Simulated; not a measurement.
**Zone-centre phonon calculation of RuO2 (P4_2/mnm, 6 atoms in the cell) at several settings**

```yaml
crystal:
  lattice:
    - [4.51477, 0.00000, 0.00000]
    - [0.00000, 4.51477, 0.00000]
    - [0.00000, 0.00000, 3.13374]
  atoms:
    - { symbol: Ru, position: [0.50000, 0.50000, 0.50000] }
    - { symbol: Ru, position: [0.00000, 0.00000, 0.00000] }
    - { symbol: O, position: [0.80544, 0.19456, 0.50000] }
    - { symbol: O, position: [0.19456, 0.80544, 0.50000] }
    - { symbol: O, position: [0.30544, 0.30544, 0.00000] }
    - { symbol: O, position: [0.69456, 0.69456, 0.00000] }
```

Base: PBE. Its settings: basis.ecutwfc = 30.9 Ry; kpoints.mp_grid.grid = 5 5 7; hamiltonian.xc = pbe; hamiltonian.pseudopotentials = {kind: paw} (the program's default PAW files); scf.occupations.method = cold; scf.occupations.width = 0.0037 Ry. Starting volume 10.65 Å³ per atom.

Each line gives the change from the base single point and the result:

- phonons.method: default → dfpt: zone-centre frequencies (cm⁻¹; negative means imaginary) 0, 0, 0, 181, 183, 270, 270, 411, 423, 423, 477, 477, 501, 542, 547, 610, 610, 678.
- scf.convergence.dr2_threshold: default (1e-07 eV in the single point, 1e-11 eV in the phonon run above) → 0.0001 eV; phonons.method: default → dfpt: zone-centre frequencies (cm⁻¹; negative means imaginary) 0, 0, 0, 181, 183, 270, 270, 411, 423, 423, 477, 477, 501, 542, 547, 610, 610, 678.

The starting cell comes from a database of computed structures (which also holds hypothetical and non-ambient phases and stackings), without a prior relaxation at this level. Its lattice was rescaled by a random factor within 2.5 % of one. Spin polarisation is off.

Frequencies belong to this unrelaxed cell and to this coarse k-mesh with narrow smearing, whose convergence wasn't tested. In a metal, modes that shift levels at the Fermi energy, such as the fully symmetric one, can be well off on such a mesh, however tight the SCF threshold. RuO2 is a metal here, so its free carriers screen out any LO-TO splitting.

Left out of this page: 1 run of the series outside the window shown, repeating another row's setting, or not comparable.

Keys are those of the program.
